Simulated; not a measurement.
SnTe, point defects

Take an 8-atom supercell of SnTe in the rock salt structure (space group Fm-3m, No. 225) at its relaxed geometry as the base.

```
SnTe
1.0
   -6.40926     0.00000     0.00000
    0.00000     0.00000     6.40926
    0.00000     6.40926     0.00000
Te Sn
4 4
Cartesian
  0.00000   0.00000   0.00000
 -3.20463   3.20463   0.00000
 -3.20463   0.00000   3.20463
  0.00000   3.20463   3.20463
 -3.20463   3.20463   3.20463
  0.00000   0.00000   3.20463
  0.00000   3.20463   0.00000
 -3.20463   0.00000   0.00000
```

One neutral defect a cell, atoms relaxed at fixed cell.

Method: PBE (PAW, without spin-orbit coupling), earlier PAW set.

```csv
variant,pressure,largest displacement of a host atom from its site in the perfect cell
perfect supercell,0.0 GPa,–
Sn vacancy,[?],[?]
H interstitial (started 2.78 Å from the nearest host atom),[?],[?]
"C on a Te site, symmetric start",-3.7 GPa,0.00 Å
O on a Te site,2.9 kbar,1.04 Å
```

Question: Complete the table.

Answer: 
- Sn vacancy, pressure: -0.4 GPa
- Sn vacancy, largest displacement of a host atom from its site in the perfect cell: 1.15 Å
- H interstitial (started 2.78 Å from the nearest host atom), pressure: 0.6 GPa
- H interstitial (started 2.78 Å from the nearest host atom), largest displacement of a host atom from its site in the perfect cell: 0.59 Å

The cell is small, so the values are those of an ordered compound at a high defect concentration; dilute-limit values will differ. Defects with a symmetric start kept the site's symmetry and may sit on a saddle; the others started slightly shaken. The final runs are not spin-polarised.
